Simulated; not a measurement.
Structure of molten Si15B15N35 (periodic cell): The frame is taken from the liquid, at a set temperature of 3300 K (mean kinetic temperature of the stretch 3581 K), run with the CHGNet potential and a short-range wall. N atoms were pushed apart under 1.9 Å during the dynamics, to hinder bonds among them. The volume is set by the preparation, not predicted. It is a model cell: composition and starting density were chosen by hand, and all elements were melted together. Levels lie close to the Fermi energy in this frame, and no moments were tried. The stretch lasted under a few ps.

```yaml
crystal:
  lattice:
    - [9.32322, 0.00000, 0.00000]
    - [0.00000, 9.32322, 0.00000]
    - [0.00000, 0.00000, 9.32322]
  atoms:
    - { symbol: Si, position: [0.01975, 0.47749, 0.60016] }
    - { symbol: Si, position: [0.07150, 0.90657, 0.65495] }
    - { symbol: Si, position: [0.04945, 0.82706, 0.93986] }
    - { symbol: Si, position: [0.49364, 0.27799, 0.68836] }
    - { symbol: Si, position: [0.06458, 0.38955, 0.08219] }
    - { symbol: Si, position: [0.45326, 0.68988, 0.53359] }
    - { symbol: Si, position: [0.12049, 0.22203, 0.79940] }
    - { symbol: Si, position: [0.90635, 0.09919, 0.01210] }
    - { symbol: Si, position: [0.44560, 0.53138, 0.71996] }
    - { symbol: Si, position: [0.49633, 0.22626, 0.41349] }
    - { symbol: Si, position: [0.09457, 0.60777, 0.78071] }
    - { symbol: Si, position: [0.83323, 0.06002, 0.38436] }
    - { symbol: Si, position: [0.52542, 0.65057, 0.14976] }
    - { symbol: Si, position: [0.85986, 0.63329, 0.12127] }
    - { symbol: Si, position: [0.47210, 0.97466, 0.47934] }
    - { symbol: B, position: [0.25733, 0.38498, 0.25916] }
    - { symbol: B, position: [0.74261, 0.35506, 0.49795] }
    - { symbol: B, position: [0.69562, 0.56923, 0.53289] }
    - { symbol: B, position: [0.33895, 0.73368, 0.28743] }
    - { symbol: B, position: [0.24590, 0.35891, 0.45794] }
    - { symbol: B, position: [0.77763, 0.74686, 0.33252] }
    - { symbol: B, position: [0.85591, 0.76355, 0.58517] }
    - { symbol: B, position: [0.53001, 0.38911, 0.92674] }
    - { symbol: B, position: [0.26105, 0.19969, 0.59832] }
    - { symbol: B, position: [0.83291, 0.33902, 0.23983] }
    - { symbol: B, position: [0.04053, 0.00785, 0.12338] }
    - { symbol: B, position: [0.81444, 0.05275, 0.81608] }
    - { symbol: B, position: [0.32043, 0.88522, 0.04829] }
    - { symbol: B, position: [0.35013, 0.50650, 0.00851] }
    - { symbol: B, position: [0.85262, 0.06979, 0.60742] }
    - { symbol: N, position: [0.12812, 0.10352, 0.67069] }
    - { symbol: N, position: [0.22072, 0.45626, 0.12150] }
    - { symbol: N, position: [0.77924, 0.18232, 0.61048] }
    - { symbol: N, position: [0.87867, 0.93137, 0.56809] }
    - { symbol: N, position: [0.71585, 0.73357, 0.48135] }
    - { symbol: N, position: [0.42004, 0.61605, 0.29433] }
    - { symbol: N, position: [0.82869, 0.27342, 0.35841] }
    - { symbol: N, position: [0.68839, 0.73336, 0.17071] }
    - { symbol: N, position: [0.91488, 0.74608, 0.24059] }
    - { symbol: N, position: [0.97004, 0.66772, 0.93486] }
    - { symbol: N, position: [0.43040, 0.91721, 0.94107] }
    - { symbol: N, position: [0.41449, 0.85151, 0.60224] }
    - { symbol: N, position: [0.54475, 0.57476, 0.58021] }
    - { symbol: N, position: [0.08005, 0.40244, 0.75757] }
    - { symbol: N, position: [0.33788, 0.77591, 0.14623] }
    - { symbol: N, position: [0.98918, 0.64706, 0.59503] }
    - { symbol: N, position: [0.58749, 0.36140, 0.51707] }
    - { symbol: N, position: [0.67262, 0.16986, 0.70817] }
    - { symbol: N, position: [0.50146, 0.49672, 0.02664] }
    - { symbol: N, position: [0.62545, 0.05519, 0.38898] }
    - { symbol: N, position: [0.97902, 0.99944, 0.25250] }
    - { symbol: N, position: [0.36834, 0.32133, 0.35479] }
    - { symbol: N, position: [0.77552, 0.18237, 0.90338] }
    - { symbol: N, position: [0.31925, 0.53692, 0.83297] }
    - { symbol: N, position: [0.33076, 0.35891, 0.61287] }
    - { symbol: N, position: [0.17923, 0.47582, 0.39953] }
    - { symbol: N, position: [0.39811, 0.11194, 0.56998] }
    - { symbol: N, position: [0.52284, 0.87630, 0.84767] }
    - { symbol: N, position: [0.16300, 0.93857, 0.05241] }
    - { symbol: N, position: [0.48402, 0.27726, 0.86614] }
    - { symbol: N, position: [0.88698, 0.43067, 0.12193] }
    - { symbol: N, position: [0.91716, 0.96185, 0.87131] }
    - { symbol: N, position: [0.04946, 0.23578, 0.97035] }
    - { symbol: N, position: [0.81767, 0.45852, 0.56160] }
    - { symbol: N, position: [0.15991, 0.79831, 0.78741] }
```

Level of theory: PBE, scalar-relativistic without spin-orbit coupling (plane waves to 420 eV, PAW). Sampling: the zone centre alone; Fermi-Dirac width 0.1 eV; no spin polarisation. One k-point is coarse where levels lie close to the Fermi energy, as here: forces can move by some tenths of an eV/Å on a denser mesh.

Problem. What static pressure (without the ions' kinetic part) does the frame have on this sampling and cutoff?

Solution. 1.51 GPa

Problem. Predict the force on each atom.

Solution. 
```
atom     Fx     Fy     Fz
----  -----  -----  -----
Si1   -3.63  -4.11  -5.73
Si2    1.77   0.39   0.84
Si3    0.86   3.62  -1.25
Si4    2.17  -1.05  -2.87
Si5   -2.77  -2.84  -2.05
Si6   -8.60  11.25  -7.10
Si7   -1.26   3.19   2.33
Si8   -1.09   2.92  -2.50
Si9   -0.28  -2.97   0.28
Si10   4.32  -1.29   2.34
Si11   1.66   2.57   3.49
Si12   0.85   1.36  -3.37
Si13  -0.74   0.07  -0.22
Si14  -0.32  -0.03  -2.50
Si15   0.83  -2.10   0.54
B16    0.30   2.72   2.31
B17   -0.81  -5.83  -0.61
B18    2.28   0.61   0.51
B19   -0.66   1.19  -0.34
B20    3.99  -1.14   3.33
B21    1.50  -1.29  -4.11
B22    0.67   0.22  -2.42
B23    0.87   2.01   1.57
B24    0.96  -0.81  -0.31
B25    2.43   2.95  -4.63
B26    3.22  -1.97   1.81
B27   -1.99   2.82   1.66
B28   -2.96   0.51   0.21
B29   -3.43  -0.21  -3.15
B30    3.56  -4.68   0.41
N31    1.21  -0.46  -1.30
N32    4.67   0.60  -1.48
N33   -5.17   7.61   0.43
N34    2.05  -4.69   0.40
N35    3.65  -2.14  -0.05
N36    2.58  -2.79   5.47
N37   -1.70  -2.33   2.96
N38   -1.29  -2.43  -0.10
N39    0.55   0.14   5.27
N40   -0.60  -3.02   2.06
N41    4.94  -2.37  -5.30
N42    0.72  -1.29  -1.42
N43    8.55  -6.36   4.12
N44   -1.58   2.51  -1.91
N45    1.95   1.33  -2.55
N46   -0.24   5.40   2.46
N47    0.76  -5.18  -2.42
N48   -0.71  -0.74  -0.98
N49    0.95   1.69   2.64
N50   -1.65   0.23   0.32
N51   -3.40   2.38   4.43
N52   -4.76   0.66  -5.89
N53    0.76  -1.97   0.44
N54   -5.03   2.17   6.48
N55   -1.39  -1.32   1.57
N56   -2.96  -0.60  -0.40
N57   -0.10   4.24  -0.84
N58   -5.26   2.33   5.55
N59   -0.78  -0.42  -1.32
N60   -1.73  -3.78   0.08
N61   -1.10   0.81   2.05
N62    1.88  -2.31   0.14
N63    1.25   0.36   0.65
N64    0.66   4.12   0.80
N65   -1.39  -0.43  -0.80
```
(forces in eV/Å)
